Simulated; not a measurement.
Cell of Sc-slab on GaN-ML (a run towards one local minimum of the spacing) (facing Sc atop N, held by symmetry; GaN-ML a predicted or substrate-bound sheet, here free; layers strained to one cell), atoms relaxed in a fixed cell:

```
CELL_PARAMETERS angstrom
      3.20705     0.00000     0.00000
     -1.60352     2.77738     0.00000
      0.00000     0.00000    28.75000
ATOMIC_POSITIONS crystal
  Ga 0.33333 0.66667 0.33116
  N  0.66667 0.33333 0.32643
  Sc 0.66667 0.33333 0.40854
  Sc 0.00000 0.00000 0.50231
  Sc 0.66667 0.33333 0.59249
  Sc 0.00000 0.00000 0.68081
```

All values below come from PBE+D3(BJ) (plane waves to 420 eV, PAW). No spin–orbit coupling. Its k-point mesh 15×15×1, Fermi–Dirac width 0.05 eV. A dipole correction is on.

Question: Give the plane-averaged electrostatic potential energy of an electron along the normal (the smooth PAW potential), about its mean over the cell, from 5 Å under the lowest atom to 5 Å over the highest.

Answer: (z (Å), V (eV)): (4.456, 4.43); (4.600, 4.43); (4.744, 4.43); (5.031, 4.43); (5.175, 4.43); (5.319, 4.43); (5.462, 4.43); (5.606, 4.43); (5.750, 4.43); (6.037, 4.43); (6.181, 4.43); (6.325, 4.43); (6.469, 4.42); (6.612, 4.42); (6.756, 4.41); (7.044, 4.39); (7.187, 4.37); (7.331, 4.34); (7.475, 4.30); (7.619, 4.23); (7.762, 4.12); (8.050, 3.69); (8.194, 3.28); (8.337, 2.65); (8.481, 1.67); (8.625, 0.04); (8.769, -2.71); (9.056, -9.82); (9.200, -12.63); (9.344, -14.20); (9.487, -14.27); (9.631, -12.91); (9.775, -10.53); (10.062, -5.15); (10.206, -3.15); (10.350, -1.59); (10.494, -0.64); (10.637, -0.56); (10.781, -1.24); (11.069, -4.38); (11.212, -6.75); (11.356, -9.33); (11.500, -11.61); (11.644, -13.05); (11.787, -13.29); (12.075, -10.14); (12.219, -7.48); (12.362, -4.80); (12.506, -2.53); (12.650, -0.75); (12.794, 0.55); (13.081, 1.56); (13.225, 1.39); (13.369, 0.74); (13.512, -0.48); (13.656, -2.19); (13.800, -4.40); (14.087, -9.77); (14.231, -12.01); (14.375, -13.25); (14.519, -13.19); (14.662, -11.84); (14.806, -9.54); (15.094, -4.18); (15.237, -2.03); (15.381, -0.40); (15.525, 0.69); (15.669, 1.19); (15.812, 1.19); (16.100, -0.44); (16.244, -2.06); (16.387, -4.20); (16.531, -6.80); (16.675, -9.48); (16.819, -11.71); (17.106, -12.95); (17.250, -11.66); (17.394, -9.41); (17.537, -6.71); (17.681, -4.11); (17.825, -1.98); (18.112, 0.67); (18.256, 1.11); (18.400, 1.02); (18.544, 0.35); (18.688, -0.92); (18.831, -2.73); (19.119, -7.84); (19.262, -10.53); (19.406, -12.59); (19.550, -13.56); (19.694, -13.22); (19.837, -11.68); (20.125, -6.74); (20.269, -4.36); (20.412, -2.40); (20.556, -0.79); (20.700, 0.44); (20.844, 1.34); (21.131, 2.58); (21.275, 3.00); (21.419, 3.33); (21.562, 3.57); (21.706, 3.76); (21.850, 3.90); (22.137, 4.09); (22.281, 4.15); (22.425, 4.19); (22.569, 4.22); (22.712, 4.25); (22.856, 4.27); (23.144, 4.29); (23.287, 4.30); (23.431, 4.30); (23.575, 4.31); (23.719, 4.31); (23.862, 4.31); (24.150, 4.31); (24.294, 4.31); (24.437, 4.32)
